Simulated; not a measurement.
Effective masses and thermopower of InP (Imm2)

Here is the system:

```
CELL_PARAMETERS angstrom
      0.14373     3.08787     2.76111
      3.08787     0.14373     2.76111
      3.23160     3.23160     0.00000
ATOMIC_POSITIONS crystal
  In 0.00798 0.00798 0.99202
  P  0.24202 0.24202 0.25798
```

Level of theory: PBE with spin-orbit coupling, rigid bands (plane waves, PAW). Condition of this run: uniaxial stress along [110] of -7 GPa (compression positive) (the target of the relaxation). Cell: cell and atoms relaxed with PBEsol, then loaded as said.

```json
{
 "band_gap": "0.28 eV",
 "hole conductivity mass (300 K, dilute)": "0.45 (x), 0.45 (y), 0.31 (z) mₑ",
 "effective density of states N_v (300 K)": "9.0e18 cm⁻³",
 "density_of_states_mass_holes": "0.50 mₑ",
 "Seebeck coefficient, p-type 1e19 cm⁻³, 300 K": "236 μV/K",
 "best p-type power factor at 300 K for τ = 10 fs (best axis; densities from 1e16 to 1e21 cm⁻³ tried, whether or not they can be reached)": "10.8 μW/(cm·K²) at 3e20 cm⁻³"
}
```

Rigid bands; masses and Seebeck coefficients take one relaxation time τ for all states and one kind of carrier; polarons and phonon drag are left out. Geometry: cell and atoms relaxed with PBEsol.
